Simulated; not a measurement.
Si: response to strain

The reference is Si in the diamond structure (space group Fd-3m, No. 227; a = 5.444 Å). Axes: x, y, z lie along the cube axes.

Strains are applied to the cell and any free atomic positions relax; under biaxial strain the out-of-plane vector relaxes too.

All numbers come from an electronic-structure code, r2SCAN, PAW, cutoff 500 eV, spin-orbit coupling left out, earlier PAW set.

```csv
variant,electron mass,band gap,gap character
base,"0.91 mₑ along k, 0.19 mₑ across (off the special points)",0.78 eV,"indirect, Γ → Γ–X (87 % along)"
"biaxial strain −1.74 %, plane normal [001], relaxed out of plane","0.89 mₑ along k, 0.19 mₑ across (off the special points)",0.56 eV,"indirect, Γ → Γ–X (87 % along)"
"biaxial strain −1.51 %, plane normal [001], relaxed out of plane","0.90 mₑ along k, 0.19 mₑ across (off the special points)",0.59 eV,"indirect, Γ → Γ–X (87 % along)"
"biaxial strain −1.04 %, plane normal [001], relaxed out of plane","0.90 mₑ along k, 0.19 mₑ across (off the special points)",0.65 eV,"indirect, Γ → Γ–X (87 % along)"
"biaxial strain +3.26 %, plane normal [110], relaxed out of plane","0.94 mₑ along k, 0.19 mₑ across (off the special points)",…,"indirect, Γ → Γ–T (80 % along)"
"biaxial strain +2.84 %, plane normal [111], relaxed out of plane",–,0.60 eV,"indirect, Γ → F–Γ (13 % along)"
isotropic strain +0.79 %,"0.93 mₑ along k, 0.20 mₑ across (off the special points)",0.82 eV,"indirect, Γ → Γ–X (87 % along)"
uniaxial strain ε_zz = +3.83 %,"0.94 mₑ along k, 0.19 mₑ across (off the special points)",0.63 eV,"indirect, Γ → k = (0, 0.400, 0.400) in the run's primitive reciprocal basis"
tensor shear ε_xz = −0.50 %,–,0.73 eV,"indirect, Γ → k = (0.400, 0, 0.400) in the run's primitive reciprocal basis"
```

Question: Some entries are withheld; estimate them.

Answer: 
- biaxial strain +3.26 %, plane normal [110], relaxed out of plane, band gap: 0.54 eV

A biaxial case was relaxed in a doubled cell and then solved in the primitive one. Masses are band curvatures over ±0.01 Å⁻¹ around the edge. Along k means along the line from Γ to the band edge. No phonon test of stability was made. k-point labels follow each cell's own Brillouin zone.
